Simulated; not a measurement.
# Parameter sweep on ZrO2 (Pca2_1, 12 atoms in the cell)

```
CELL_PARAMETERS angstrom
      5.37744     0.00000     0.00000
      0.00000     5.16500     0.00000
      0.00000     0.00000     5.19191
ATOMIC_POSITIONS crystal
  Zr 0.03027 0.73354 0.74906
  Zr 0.96973 0.26646 0.24906
  Zr 0.46973 0.73354 0.24906
  Zr 0.53027 0.26646 0.74906
  O  0.22988 0.46330 0.50084
  O  0.77012 0.53670 0.00084
  O  0.27012 0.46330 0.00084
  O  0.72988 0.53670 0.50084
  O  0.36503 0.93264 0.60611
  O  0.63497 0.06736 0.10611
  O  0.13497 0.93264 0.10611
  O  0.86503 0.06736 0.60611
```

Base run A: the program with PBE, PAW files, self-consistent single point.

Its settings: kpoints.mp_grid.grid = 3 3 3; hamiltonian.xc = pbe; hamiltonian.pseudopotentials = {kind: paw} (the program's default PAW files); scf.occupations.method = gaussian; scf.occupations.width = 0.02 eV.

The starting cell comes from a database of computed structures (which also holds hypothetical and non-ambient phases and stackings), without a prior relaxation at this level. Its lattice was rescaled by a random factor within 2.5 % of one. In the base run, with a pressure of about -8 GPa the cell is away from its equilibrium volume at this level. The program's pressure includes its estimate of the finite-basis (Pulay) stress.

ΔF is the free energy per atom less that of run A. 

Runs:
- B: scf.algorithm: default → direct_min
- C: scf.eigensolver.kind: default (the program chose band_cg) → davidson
- D: basis.precision: default → f64
- E: scf.self_checks: default → high

| run | ΔF (meV/atom) | pressure (GPa) | largest force (eV/Å) | gap on the mesh (eV) | iterations |
|---|---|---|---|---|---|
| A | 0.00 | -8.05 | 0.179 | 3.714 | 9 |
| B | 0.00 | -8.05 | 0.179 | 3.714 | 8 |
| C | 0.00 | -8.05 | 0.179 | 3.714 | 10 |
| D | 0.00 | -8.05 | 0.179 | 3.714 | 9 |
| E | 0.00 | -8.05 | 0.179 | 3.714 | 9 |

Runs B, C, D, E reached the same state as A (within 1 meV/atom).

Keys are those of the program.
